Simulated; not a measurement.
Starting structure for the (111)A surface of zinc-blende AlAs, Al-terminated, OH on every top atom (bottom of the slab: 3 H on 4 bottom sites).

```xyz
43
Lattice="8.1015 0.0000 0.0000 -4.0507 7.0161 0.0000 0.0000 0.0000 31.0000" Properties=species:S:1:pos:R:3 pbc="T T T"
As     0.0000     0.0000     9.6804
As     4.0507     0.0000     9.6804
As    -2.0254     3.5080     9.6804
As     2.0254     3.5080     9.6804
Al     2.0254     1.1693    10.5073
Al     6.0761     1.1693    10.5073
Al     0.0000     4.6774    10.5073
Al     4.0507     4.6774    10.5073
As     2.0254     1.1693    12.9879
As     6.0761     1.1693    12.9879
As     0.0000     4.6774    12.9879
As     4.0507     4.6774    12.9879
Al     0.0000     2.3387    13.8147
Al     4.0507     2.3387    13.8147
Al    -2.0254     5.8467    13.8147
Al     2.0254     5.8467    13.8147
As     0.0000     2.3387    16.2953
As     4.0507     2.3387    16.2953
As    -2.0254     5.8467    16.2953
As     2.0254     5.8467    16.2953
Al     0.0000     0.0000    17.1221
Al     4.0507     0.0000    17.1221
Al    -2.0254     3.5080    17.1221
Al     2.0254     3.5080    17.1221
As     0.0000     0.0000    19.6027
As     4.0507     0.0000    19.6027
As    -2.0254     3.5080    19.6027
As     2.0254     3.5080    19.6027
Al     2.0254     1.1693    20.4296
Al     6.0761     1.1693    20.4296
Al     0.0000     4.6774    20.4296
Al     4.0507     4.6774    20.4296
H      0.0000     0.0000     8.1204
H      4.0507     0.0000     8.1204
H     -2.0254     3.5080     8.1204
O      2.0254     1.1693    22.2996
H      2.8054     1.1693    22.8796
O      6.0761     1.1693    22.2996
H      6.8561     1.1693    22.8796
O      0.0000     4.6774    22.2996
H      0.7800     4.6774    22.8796
O      4.0507     4.6774    22.2996
H      4.8307     4.6774    22.8796
```

These are PBE (plane waves to 420 eV, PAW) values and carry that method's errors.

Slab: 43 atoms, 14.8 Å thick at the start with caps and adatoms; k 3x3x1, smearing 0.025 eV, dipole-corrected; 8 atoms held, the rest relaxed; no symmetry held; spin-polarised, no spin-orbit, no U. Held atoms (counted from 1): 9, 10, 11, 12, 13, 14, 15, 16.

Which atoms move most when this structure relaxes, how far, and what energy is gained?

the energy falls by 1.61 eV. It is one candidate, not shown to be the stable structure of the face. Moves over a fifth of the largest (Å, atoms counted from 1):

```json
[
 {"atom": "H37", "Δx": "-0.27", "Δy": "0.30", "Δz": "-0.07"},
 {"atom": "H43", "Δx": "-0.28", "Δy": "0.29", "Δz": "-0.06"},
 {"atom": "H39", "Δx": "-0.27", "Δy": "0.29", "Δz": "-0.07"},
 {"atom": "H41", "Δx": "-0.26", "Δy": "0.28", "Δz": "-0.07"},
 {"atom": "As4", "Δx": "0.00", "Δy": "0.00", "Δz": "-0.35"},
 {"atom": "O42", "Δx": "-0.18", "Δy": "-0.10", "Δz": "-0.06"},
 {"atom": "H33", "Δx": "-0.03", "Δy": "0.02", "Δz": "0.20"},
 {"atom": "H34", "Δx": "0.03", "Δy": "0.02", "Δz": "0.20"},
 {"atom": "H35", "Δx": "0.00", "Δy": "-0.03", "Δz": "0.20"},
 {"atom": "O36", "Δx": "-0.17", "Δy": "-0.09", "Δz": "-0.06"},
 {"atom": "O38", "Δx": "-0.16", "Δy": "-0.10", "Δz": "-0.06"},
 {"atom": "O40", "Δx": "-0.16", "Δy": "-0.10", "Δz": "-0.06"},
 {"atom": "Al5", "Δx": "0.00", "Δy": "0.19", "Δz": "-0.01"},
 {"atom": "Al7", "Δx": "0.16", "Δy": "-0.09", "Δz": "-0.01"},
 {"atom": "Al8", "Δx": "-0.16", "Δy": "-0.09", "Δz": "-0.01"},
 {"atom": "As1", "Δx": "0.03", "Δy": "-0.02", "Δz": "0.16"},
 {"atom": "As2", "Δx": "-0.03", "Δy": "-0.02", "Δz": "0.16"},
 {"atom": "As3", "Δx": "0.00", "Δy": "0.03", "Δz": "0.16"},
 {"atom": "Al29", "Δx": "-0.04", "Δy": "-0.02", "Δz": "0.10"},
 {"atom": "Al30", "Δx": "-0.04", "Δy": "-0.02", "Δz": "0.10"},
 {"atom": "Al31", "Δx": "-0.04", "Δy": "-0.03", "Δz": "0.10"},
 {"atom": "Al32", "Δx": "-0.04", "Δy": "-0.02", "Δz": "0.10"}
]
```

Path of the relaxation:

```tsv
step	E − E_final (eV)
1	1.607
2	0.408
4	0.021
5	0.020
7	0.003
8	0.001
12	0.000
14	0.000
```
